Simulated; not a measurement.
**Band offsets of CdSe against MgTe**

Offsets in eV, CdSe less MgTe, by the potential line-up in superlattices of n layers of MgTe and m of CdSe; unequal periods (but for the (111) cell) and cells without a usable line-up are left out; lattices are PBE's; HSE06 edges stand on the PBE line-up; where a layer carries a field, the mean of both interfaces. Materials are held in the type named, stable or not. On (001), left-anion cells have Cd–Te bonds at both interfaces, left-cation cells Mg–Se bonds at both, and plain cells one interface of each kind.

Levels used, each named beside its values: PBE (plane waves to 420 eV, PAW); HSE06 (plane waves to 420 eV, PAW). Geometries and values that name no level are of the first. No spin–orbit coupling; with elements this heavy it can move edges by tenths of an eV. HSE06 ran on meshes of its own (5×5×3, 4×4×3, 4×4×4, 5×3×4 and others); its edges and gaps are taken over the mesh and over extra points off it, mostly where PBE has its edges. These meshes are coarse and differ between cells, so the small differences between the PBE and HSE06 columns may stem from them.

| type and plane | in-plane lattice | n/m | interfaces | ΔEv PBE | ΔEc PBE | ΔEv HSE06 | ΔEc HSE06 |
|---|---|---|---|---|---|---|---|
| (1) zinc blende (001) | CdSe | 6/6 | left-anion | 0.00 | -1.82 | -0.04 | -1.80 |
| (2) zinc blende (001) | CdSe | 6/6 | left-cation | -0.16 | -1.98 | -0.20 | -1.95 |
| (3) zinc blende (001) | CdSe | 6/6 | plain | -0.08 | -1.90 | -0.12 | -1.87 |
| (4) zinc blende (001) | MgTe | 6/6 | left-anion | +0.37 | -1.73 | +0.35 | -1.71 |
| (5) zinc blende (001) | MgTe | 6/6 | left-cation | +0.20 | -1.91 | +0.18 | -1.88 |
| (6) zinc blende (001) | MgTe | 6/6 | plain | +0.29 | -1.81 | +0.27 | -1.79 |
| (7) zinc blende (110) | GaSb | 7/7 | plain | -0.22 | -1.92 | -0.27 | -1.79 |
| (8) zinc blende (110) | MgTe | 7/7 | plain | +0.24 | -1.96 | +0.22 | -1.98 |
| (9) zinc blende (111) | MgTe | 4/5 | plain | +0.13 | -1.88 | +0.12 | -1.96 |
